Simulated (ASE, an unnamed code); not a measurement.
A thermal frame of ScAl3, cell Sc27Al81, held well above this temperature first, at a temperature that wasn't checked against the liquidus, so perhaps supercooled [in the CHGNet run: it was liquid; mean temperature 1705 K (target 1720 K); density 2.52 g/cm³, volume +20 % from the start crystal's], from MD with the machine-learned potential CHGNet 0.3.0 in ASE at 1720 K. Method: r2SCAN (plane waves, PAW; the unnamed code).

```yaml
plane_wave_cutoff: 500 eV
k-points: one point, (1/4, 1/4, 1/4)
Fermi-Dirac width: 0.148 eV
spin: not polarised; no spin-orbit coupling
```

A check of the k-sampling: on the last frame of the same run a denser mesh moved the PBE forces by 0.030 eV/Å rms, the static pressure by 0.00 GPa and the free energy by 0 meV/atom.

```xyz
108
Lattice="13.0787 0.0000 0.0000 0.0000 13.0787 0.0000 0.0000 0.0000 13.0787" Properties=species:S:1:pos:R:3 pbc="T T T"
Sc    -4.0036    -0.4824     1.3875
Al     1.5801     0.8527     2.3599
Al     4.6271    -3.1662     4.2324
Al    -0.3299     1.8305     0.4501
Sc     2.6127    -1.4513     3.1999
Al     2.7035     1.6493     4.8714
Al     1.6383    -0.9717     6.3705
Al     5.1036     7.1019     0.8990
Sc     0.1590    -0.1785     8.7533
Al    -0.3394     0.7412    11.1558
Al     1.4527    -1.9030    10.9363
Al     1.5744     2.8308     6.7776
Sc    -2.5832     1.9538    -1.8489
Al    -0.8753     2.8121     2.6630
Al    -0.3762     8.5049    -2.4871
Al     5.8322     3.7674    -3.0088
Sc    -0.8496     3.4866     5.2515
Al    -0.8142     7.8664     7.9765
Al    -1.3663     6.2796     6.1036
Al     1.2964     3.7576     3.3966
Sc    -2.5633     5.3166     9.5693
Al    -3.4148     4.3123    11.8212
Al     0.2638     5.8762    10.8272
Al     4.2595     6.3808     7.9223
Sc    -1.1987     4.6066     0.5846
Al     0.3020     7.6653    -0.0696
Al     0.8756     6.3206     2.4395
Al     3.7743     9.4994     1.7651
Sc     3.3809     9.8364     7.0221
Al    -1.6399    10.6793     9.3489
Al     1.1232     9.9708     8.5813
Al     4.6751    12.1591     5.8838
Sc     2.2882     7.6487     9.8220
Al    -5.0127    14.0029    11.0572
Al     4.9142     6.1678    10.5200
Al     4.8207     8.9490     9.1410
Sc     3.0772     1.4006     0.0108
Al     0.8392     3.6137    -0.9670
Al     6.8110     1.1561     2.4186
Al     4.3925     0.7379     2.8114
Sc     3.6137     3.2021     2.3621
Al     9.0299     0.2732     6.7551
Al     9.7582    -0.2347     9.3023
Al     6.5052     4.1099     1.6315
Sc     3.8865    -1.4225     9.3828
Al     4.4153     3.7023    12.5969
Al     2.3883     0.9357    10.3775
Al     4.7157     1.4276    10.4654
Sc     2.8796     3.8104    -3.3213
Al     7.0451     5.8901    -1.1071
Al     3.6505     6.3526     2.8297
Al    10.6098     7.2454    -0.9106
Sc     3.1038     4.7313     5.4947
Al     1.4352     6.8362     4.9464
Al     5.7132     5.0733     4.0580
Al     7.6061    12.2802     4.8632
Sc     1.5063     5.8570     7.7273
Al    11.0924     7.4037    15.2499
Al     6.1411     0.7131    12.9750
Al     8.4136     6.2927     4.1220
Sc     5.1527     9.8460    -0.9914
Al     1.3957     8.9035     2.9416
Al     8.6837     9.2300     3.5121
Al     0.9500    12.1363     0.5386
Sc     2.7291     5.9523    -0.3441
Al     6.0404    10.8714     7.6334
Al     3.9190    13.9588     7.5552
Al     7.4055     9.3330     1.0574
Sc     7.0514     8.3684     6.0270
Al     6.2049    12.4649    10.5966
Al     7.9153     8.5695    11.7203
Al     7.4545    11.2316    12.5677
Sc     6.0255    -1.6214     2.3260
Al    12.2322    -0.1234     2.8527
Al    13.3138    -1.8964     4.1833
Al     9.6969     2.3781     1.3098
Sc     5.5615     2.0205     4.6543
Al     7.9206     2.6457     6.3356
Al     9.2152    -2.7692     7.2129
Al    12.0858     0.5913     6.1989
Sc     6.8618     1.1114     8.3672
Al     7.1914     3.2032    12.3355
Al     9.7934    -1.2508    11.6981
Al    12.8240     2.8228     9.4533
Sc     8.9587     5.6077     1.1150
Al     4.0758     7.4644     5.5539
Al     7.9286     3.5604     3.9746
Al     9.9208     8.3694    -3.1320
Sc     9.8542     1.1920     4.1116
Al     9.5912     4.7915     6.1571
Al     9.3363     7.3227     7.5925
Al     6.3387     7.7983     3.2352
Sc     6.9094     5.5282     6.7989
Al     7.8531     6.6735     9.5804
Al    10.2117     2.4281     7.5917
Al     8.3637     3.3562     9.2430
Sc    12.2955    10.0921     1.5757
Al    10.2683    11.3800     3.8755
Al    10.9589     5.2215     3.5586
Al    15.7297     8.8684    -0.6294
Sc    11.2697     8.7024     4.8151
Al    12.2538    11.1409    11.5696
Al    14.0146     9.0695     5.6497
Al    12.2135    10.8075     6.7657
Sc     8.1493    10.4591     9.5929
Al     3.6633    12.0365    12.5373
Al     4.7636     3.3033     7.3571
Al     9.7032     9.5042    13.8746
```

Task: Give the forces on all atoms (eV/Å), the static pressure (no kinetic part).

Result: 
```csv
atom,Fx Fy Fz
Sc1,0.406 -0.222 0.250
Al2,-0.180 2.080 0.253
Al3,0.229 -0.897 1.232
Al4,0.001 -0.805 -0.325
Sc5,0.692 -0.323 0.547
Al6,0.233 -0.603 -0.675
Al7,0.472 0.191 -0.475
Al8,1.129 0.220 -0.824
Sc9,0.360 -0.531 -0.509
Al10,1.763 -0.517 1.102
Al11,1.773 0.327 -0.088
Al12,-0.496 -0.398 1.926
Sc13,0.116 0.098 -0.485
Al14,-1.278 -1.040 0.709
Al15,-0.405 0.658 0.015
Al16,0.371 0.006 -0.529
Sc17,0.171 -0.050 1.867
Al18,-0.013 0.711 0.192
Al19,0.533 -0.635 -0.023
Al20,-0.474 0.265 0.442
Sc21,1.151 0.408 -1.714
Al22,-1.418 0.885 1.078
Al23,-0.035 -0.675 -0.100
Al24,0.268 0.034 0.233
Sc25,-0.001 1.533 -0.195
Al26,-0.053 -0.296 0.685
Al27,-0.368 -0.343 -0.943
Al28,0.433 -0.428 -0.766
Sc29,0.352 -0.527 -1.257
Al30,-1.278 -0.807 -1.217
Al31,-0.621 0.142 -0.333
Al32,-0.049 0.210 -1.306
Sc33,0.877 0.626 0.616
Al34,-0.124 0.134 0.430
Al35,-0.675 0.546 0.192
Al36,0.991 -0.614 0.592
Sc37,-1.171 0.556 0.172
Al38,1.066 -0.534 -0.989
Al39,1.677 0.703 -0.264
Al40,-1.407 -1.675 -1.299
Sc41,1.393 1.639 -0.265
Al42,0.437 -1.057 -0.252
Al43,0.460 0.497 -0.783
Al44,-0.384 -0.181 0.031
Sc45,-0.748 0.032 -0.053
Al46,1.145 0.194 -0.556
Al47,-2.294 -0.758 -0.447
Al48,0.768 0.561 0.370
Sc49,0.154 0.398 0.243
Al50,0.156 -0.082 0.654
Al51,-0.677 0.094 0.604
Al52,0.421 -0.635 0.743
Sc53,1.006 -0.497 -0.705
Al54,-0.326 -1.097 -0.497
Al55,-0.221 0.093 0.090
Al56,-0.324 -0.344 -0.358
Sc57,-1.822 -0.272 -0.779
Al58,0.293 0.333 -0.834
Al59,-0.669 -0.152 0.399
Al60,0.016 0.439 0.290
Sc61,0.625 -1.296 -0.414
Al62,0.246 -0.137 0.174
Al63,-0.252 0.005 -0.231
Al64,0.135 0.353 -0.385
Sc65,-0.560 -0.026 0.467
Al66,0.766 -0.094 -0.001
Al67,-1.000 0.466 0.392
Al68,-2.553 -1.357 1.224
Sc69,-0.257 1.232 0.070
Al70,-0.437 -1.533 -0.140
Al71,0.341 -0.507 0.167
Al72,0.267 0.754 -0.420
Sc73,-0.157 0.353 -0.368
Al74,-0.678 0.834 -0.847
Al75,-1.444 -1.133 0.913
Al76,0.124 0.821 -0.244
Sc77,0.872 0.872 2.663
Al78,-0.284 0.334 0.043
Al79,0.924 -0.255 -1.434
Al80,-0.301 -0.199 -0.479
Sc81,-0.997 -0.543 0.234
Al82,0.810 -0.184 0.257
Al83,0.224 0.198 0.066
Al84,0.512 0.564 -0.377
Sc85,-0.821 0.134 0.719
Al86,0.367 -0.170 -0.770
Al87,0.600 0.423 -0.971
Al88,0.959 0.044 -0.285
Sc89,-0.296 0.589 0.286
Al90,0.169 -0.421 0.019
Al91,0.376 0.053 -1.240
Al92,-0.596 0.246 -0.281
Sc93,-0.030 -1.283 0.230
Al94,-0.812 -0.207 -0.033
Al95,1.225 0.082 0.453
Al96,-0.009 0.605 0.680
Sc97,-0.190 0.362 -0.093
Al98,0.652 -0.080 0.301
Al99,-0.473 0.087 -0.237
Al100,-0.836 0.255 0.121
Sc101,-0.369 0.660 0.203
Al102,-0.673 0.138 2.207
Al103,-0.074 1.385 1.370
Al104,-0.556 0.004 -0.201
Sc105,-1.456 0.299 0.857
Al106,0.025 -0.758 -0.380
Al107,0.450 0.443 0.104
Al108,1.638 -0.030 -0.502
```
static pressure (no kinetic part): -1.90 GPa
